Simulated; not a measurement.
1T (CdI2-type) FeI2

Level of theory: HSE06 (plane waves, PAW).

Numerical settings: plane-wave cutoff 460 eV, 9×9×4 k mesh (along the axes of the cell as run), Fermi–Dirac smearing 0.05 eV, spin-polarised with parallel moments, scalar-relativistic PAW data made under PBE.

Cell (measured lattice):

```
CELL_PARAMETERS angstrom
      4.03000     0.00000     0.00000
     -2.01500     3.49008     0.00000
      0.00000     0.00000     6.75000
ATOMIC_POSITIONS crystal
  Fe 0.00000 0.00000 0.00000
  I  0.33333 0.66667 0.23051
  I  0.66667 0.33333 0.76949
```
Starting moments (μB, in the order of the record's atoms Fe I I): 4.0 0.0 0.0.

```json
{
 "magnetic moment (largest site, within a sphere)": "3.63 μB"
}
```

Note: the magnetic order was assumed, not searched for or taken from measurement; cell and atoms aren't relaxed at this level (largest force 0.26 eV/Å, pressure 1.5 GPa).

The run ended in a metallic state (bands overlap by 0.92 eV), whereas real FeI2 is an insulator. The moment is that of this metallic solution; no insulating one was searched for.

Moments are spin moments.

Spin–orbit coupling is not included.

Static lattice: no zero-point or thermal effects.

Computing time: very roughly 10 core-minutes.

The program is an electronic-structure code.
